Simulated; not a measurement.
```
BeO
1.0
    2.71177     0.00000     0.00000
   -1.35588     2.34846     0.00000
    0.00000     0.00000     4.40445
Be O
2 2
Direct
  0.33333   0.66667   0.99986
  0.66667   0.33333   0.49986
  0.33333   0.66667   0.37764
  0.66667   0.33333   0.87764
```

Relaxed-ion tensors in this frame from PBE density-functional theory (plane waves, PAW). Proper piezoelectric stress tensor e (C/m²):

```
 0.00   0.00   0.00   0.00  -0.01   0.00
 0.00   0.00   0.00  -0.01   0.00   0.00
-0.13  -0.13   0.19   0.00   0.00   0.00
```

Stiffness C (GPa):

```
 428   117  83.1   0.0   0.0   0.0
 117   428  83.1   0.0   0.0   0.0
83.1  83.1   462   0.0   0.0   0.0
 0.0   0.0   0.0   137   0.0   0.0
 0.0   0.0   0.0   0.0   137   0.0
 0.0   0.0   0.0   0.0   0.0   155
```

**Question.** Obtain the piezoelectric strain tensor d.

**Answer.** d = e S with S = C⁻¹, in pC/N:

```
 0.0   0.0   0.0   0.0  -0.1   0.0
 0.0   0.0   0.0  -0.1   0.0   0.0
-0.3  -0.3   0.5   0.0   0.0   0.0
```
Away from Γ the polar cell without biaxial strain shows no imaginary mode on a 2×2×2 mesh.

The program is an electronic-structure code.
